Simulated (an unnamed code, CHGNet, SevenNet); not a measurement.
# BaCd2P2 (P-3m1, No. 164, 5 atoms in the cell; start mp-8279): properties by level of theory

```json
[
 {"level (code)": "CHGNet 0.3.0", "equilibrium lattice constant a (Å)": "4.470", "c axis length (Å)": "7.623"},
 {"level (code)": "SevenNet-0", "equilibrium lattice constant a (Å)": "4.473", "c axis length (Å)": "7.586"},
 {"level (code)": "SevenNet-l3i5", "equilibrium lattice constant a (Å)": "4.468", "c axis length (Å)": "7.601"},
 {"level (code)": "PBEsol (unnamed code)", "equilibrium lattice constant a (Å)": "4.368", "c axis length (Å)": "?"}
]
```

Problem. What belongs in the gaps?

Solution. 
- PBEsol (unnamed code), c axis length (Å): 7.468

Caveats: the relaxation could not lower the start's symmetry, so the cell can be a saddle point above a distorted one (CHGNet 0.3.0, SevenNet-0, SevenNet-l3i5, PBEsol). The unnamed code's density-functional and Hartree–Fock values are scalar-relativistic unless marked +SOC, with PAW data made under PBE.

The computed numbers hold no vibrational or temperature effects.

A start named mp-… is a Materials Project structure, which need not be a measured phase.
